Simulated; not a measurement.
**Hypothetical Pm-3n GaAs: response to strain**

Take GaAs (space group Pm-3n, No. 223; a = 7.087 Å; a hypothetical phase, not in the database extracts checked) as the base. Axes: x, y, z lie along the cube axes.

Strains are applied to the cell and any free atomic positions relax; under biaxial strain the out-of-plane vector relaxes too.

Levels (PAW): PBE (420 eV, 6×6×6 k-mesh, scalar-relativistic without spin-orbit coupling); PBEsol (420 eV, 4×4×4 k-mesh, no spin-orbit coupling).

The base cell above is that of PBE; each level relaxes its own structures.

Notes on the quantities. energy relative to the base: free energy F.

| case | energy relative to the base, PBE | energy relative to the base, PBEsol |
|---|---|---|
| biaxial strain −3.59 %, plane normal [001], relaxed out of plane | +26 meV/atom | +28 meV/atom |
| biaxial strain −1.67 %, plane normal [001], relaxed out of plane | +5.4 meV/atom | +5.8 meV/atom |
| isotropic strain +2.63 % | +24 meV/atom | +25 meV/atom |
| strain tensor (xx, yy, zz, yz, xz, xy) = (−1.59, +0.55, +0.31, +1.32, −0.06, −0.63) % | +3.3 meV/atom | +3.4 meV/atom |

The two columns differ by at most about 1.6 meV/atom; as their k-meshes differ too, so small a difference can't be put down to the functional alone. They put the cases in the same order.

No phonon test of stability was made. All final runs are without spin polarisation.
